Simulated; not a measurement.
# Smallest direct gap on the k points sampled of TeO2 (P2₁2₁2₁, No. 19) at several levels of theory

No measured value is used here.

BLYP and r²SCAN-D4 are each at their own relaxed cell (BLYP 18.79, r²SCAN-D4 15.36 Å³/atom), HSE06+SOC is at the PBEsol cell, and G0W0@PBEsol and LDA+SOC are at measured cells.

Question: Put these levels in order of the smallest direct gap on the k points sampled that they give for TeO2 (P2₁2₁2₁, No. 19), smallest first: BLYP, G0W0@PBEsol, HSE06+SOC, LDA+SOC, r²SCAN-D4.

Answer: LDA+SOC (2.90 eV), BLYP (3.15 eV), r²SCAN-D4 (3.65 eV), HSE06+SOC (4.15 eV), G0W0@PBEsol (4.69 eV)

At these levels the smallest gap is indirect and lower: G0W0@PBEsol 4.49, r²SCAN-D4 3.53, HSE06+SOC 4.02, BLYP 2.92, LDA+SOC 2.76 eV. Computed values are for a static lattice. Levels without +SOC have no spin–orbit coupling; where heavier elements are present it shifts gaps, mostly down, and can invert bands.  G0W0@PBEsol: the correction to the complete basis was taken at k points off the band edges. BLYP: the cell is over a tenth larger than the published one: the level's own overestimate, since r²SCAN-D4 relaxes close to the published cell. G0W0@PBEsol and LDA+SOC values are at measured cells; r²SCAN-D4 at the level's own relaxed cell; HSE06+SOC at the PBEsol cell; BLYP at the level's own relaxed cell. Cutoffs and k meshes differ between the levels. The program's density-functional and Hartree–Fock values are scalar-relativistic unless marked +SOC, with PAW data made under PBE.
